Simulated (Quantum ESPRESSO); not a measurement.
A self-consistent single point of Yb (Fm-3m, 1 atom in the cell) with Quantum ESPRESSO

Method of the run: PBE, SSSP 1.1.2 efficiency (PBE) pseudopotentials (plane waves; Quantum ESPRESSO).

Input as run:

```fortran
&control
 calculation = 'scf',
 prefix = 'yb',
 outdir = './out',
 pseudo_dir = './',
 tprnfor = .true.,
 tstress = .true.,
/
&system
 ibrav = 0,
 celldm(1) = 7.35358315,
 nat = 1,
 ntyp = 1,
 ecutwfc = 50,
 ecutrho = 400,
 occupations = 'smearing',
 smearing = 'gaussian',
 degauss = 0.019992,
/
&electrons
 conv_thr = 1.0d-10,
/
ATOMIC_SPECIES
Yb   173.0540  Yb.GGA-PBE-paw-v1.0.UPF
ATOMIC_POSITIONS crystal
Yb    0.00000000    0.00000000    0.00000000
K_POINTS automatic
14 14 14  0 0 0
CELL_PARAMETERS alat
   0.00000000     0.70710678     0.70710678
   0.70710678     0.00000000     0.70710678
   0.70710678     0.70710678     0.00000000
```

The program printed (abridged):

```
     Message from routine setup:
     using ibrav=0 with symmetry is DISCOURAGED, use correct ibrav instead
     G-vector sticks info
     --------------------
     sticks:   dense  smooth     PW     G-vecs:    dense   smooth      PW
     Sum        1495     745    235                38013    13443    2277

     bravais-lattice index     =            0
     lattice parameter (alat)  =       7.3536  a.u.
     unit-cell volume          =     281.1784 (a.u.)^3
     number of atoms/cell      =            1
     number of atomic types    =            1
     number of electrons       =        24.00
     number of Kohn-Sham states=           16
     kinetic-energy cutoff     =      50.0000  Ry
     charge density cutoff     =     400.0000  Ry
     scf convergence threshold =      1.0E-10
     mixing beta               =       0.7000
     number of iterations used =            8  plain     mixing
     Exchange-correlation= SLA PW PBX PBC
                           (   1   4   3   4   0   0   0)

     crystal axes: (cart. coord. in units of alat)
               a(1) = (   0.000000   0.707107   0.707107 )
               a(2) = (   0.707107   0.000000   0.707107 )
               a(3) = (   0.707107   0.707107   0.000000 )

     reciprocal axes: (cart. coord. in units 2 pi/alat)
               b(1) = ( -0.707107  0.707107  0.707107 )
               b(2) = (  0.707107 -0.707107  0.707107 )
               b(3) = (  0.707107  0.707107 -0.707107 )

     ./Yb.GGA-PBE-paw-v1.0.UPF
     Pseudo is Projector augmented-wave + core cor, Zval = 24.0
     Shape of augmentation charge: BESSEL
     Using radial grid of 1117 points,  8 beta functions with:
     Q(r) pseudized with 0 coefficients

     atomic species   valence    mass     pseudopotential
     Yb               24.00   173.05400     Yb( 1.00)

     48 Sym. Ops., with inversion, found

   Cartesian axes

     site n.     atom                  positions (alat units)
         1        Yb     tau(   1) = (   0.0000000   0.0000000   0.0000000  )

     number of k points=   104  Gaussian smearing, width (Ry)=  0.0200

     Number of k-points >= 100: set verbosity='high' to print them.

     Dense  grid:    38013 G-vectors     FFT dimensions: (  48,  48,  48)

     Smooth grid:    13443 G-vectors     FFT dimensions: (  36,  36,  36)

     Initial potential from superposition of free atoms

     starting charge      23.9960, renormalised to      24.0000

     Self-consistent Calculation

     iteration #  1     ecut=    50.00 Ry     beta= 0.70
     Davidson diagonalization with overlap
     ethr =  1.00E-02,  avg # of iterations =  2.6

     total energy              =   -1010.69311139 Ry
     estimated scf accuracy    <       0.33560850 Ry

     iteration #  2     ecut=    50.00 Ry     beta= 0.70
     Davidson diagonalization with overlap
     c_bands:  1 eigenvalues not converged
     ethr =  1.40E-03,  avg # of iterations = 11.7

     total energy              =   -1005.72771519 Ry
     estimated scf accuracy    <      52.62777405 Ry

     iteration #  3     ecut=    50.00 Ry     beta= 0.70
     Davidson diagonalization with overlap
     ethr =  1.40E-03,  avg # of iterations =  5.0

     total energy              =   -1011.13627144 Ry
     estimated scf accuracy    <       0.19643204 Ry

   [... 41 blocks of this kind left out ...]

     iteration # 45     ecut=    50.00 Ry     beta= 0.70
     Davidson diagonalization with overlap
     ethr =  5.59E-12,  avg # of iterations =  1.8

     total energy              =   -1011.10280950 Ry
     estimated scf accuracy    <          3.2E-09 Ry

     iteration # 46     ecut=    50.00 Ry     beta= 0.70
     Davidson diagonalization with overlap
     ethr =  5.59E-12,  avg # of iterations =  1.1

     End of self-consistent calculation

     Number of k-points >= 100: set verbosity='high' to print the bands.

     the Fermi energy is     9.4921 ev

!    total energy              =   -1011.10280950 Ry
     estimated scf accuracy    <          1.0E-12 Ry
     smearing contrib. (-TS)   =      -0.00759727 Ry
     internal energy E=F+TS    =   -1011.09521223 Ry

     The total energy is F=E-TS. E is the sum of the following terms:
     one-electron contribution =    -418.01473839 Ry
     hartree contribution      =     183.02478267 Ry
     xc contribution           =     -38.03760138 Ry
     ewald contribution        =    -253.94212774 Ry
     one-center paw contrib.   =    -484.12552739 Ry

     convergence has been achieved in  46 iterations

     Forces acting on atoms (cartesian axes, Ry/au):

     atom    1 type  1   force =     0.00000000    0.00000000    0.00000000

     Total force =     0.000000     Total SCF correction =     0.000000

          total   stress  (Ry/bohr**3)                   (kbar)     P=      -28.85
  -0.00019611   0.00000000   0.00000000          -28.85        0.00        0.00
   0.00000000  -0.00019611  -0.00000000            0.00      -28.85       -0.00
  -0.00000000   0.00000000  -0.00019611           -0.00        0.00      -28.85

   JOB DONE.
```

The run converged in 46 iterations.

The starting cell comes from a database of computed structures (which also holds hypothetical and non-ambient phases and stackings), without a prior relaxation at this level. Its lattice was rescaled by a random factor within 2.5 % of one. Spin-orbit coupling is off. Spin polarisation is off.

Cost on one core of a shared machine: roughly 3 min.
